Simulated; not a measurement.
# Lattice constant a of rock-salt oxides and chalcogenides of divalent metals: PBEsol against PBE

unnamed code (plane waves, PAW); cells keep the symmetry of their structure type. The program is a plane-wave DFT code; potentials: the later of its two PAW sets. Static lattice, each level relaxed to under 0.1 GPa.

Here x stands for PBE a and y for PBEsol less PBE.

```
solid  PBE a (Å)  PBEsol less PBE (Å)
-----  ---------  -------------------
MgS        5.230               -0.048
CaSe       5.958               -0.090
PbSe       6.218               -0.115
BaS        6.429               -0.097
TePb       6.569               -0.126
SrTe       6.719               -0.112
BaTe       7.065                    ?
```

Fit y against x with a straight line, and predict the withheld value at x = 7.065.

With u = x - 6.2, the rows have u = -0.9700, -0.2420, 0.0180, 0.2290, 0.3690, 0.5190. Means: u -0.012833, y -0.0980. About the means, the sum of products is -0.068111 and the sum of squares of u is 1.4568; the slope is their ratio. Least squares gives y = -0.0986 - 0.04676·u. Residuals (row less fit): 0.0052, -0.0027, -0.0156, 0.0123, -0.0101, 0.0109; standard error 0.0127 (degrees of freedom: 4). The slope is -0.0468 with a standard error of 0.011. At the withheld row, u = 0.8650, so y = -0.0986 - 0.04676 × 0.8650 = -0.1390 Å. The calculation gives -0.123 Å, 0.0160 Å above the prediction (20.5 % of the range of y in the table). The row lies outside the fitted rows, so this is an extrapolation. From the scatter of the fitted rows alone, a prediction at this place has a standard error of 0.0166 Å, so the miss is 1.0 times that.

The rows are a random draw from the solids of this series computed here; series whose standard error about the line passes 12 to 30 % of the range of y, or with no trend, aren't shown in this form.
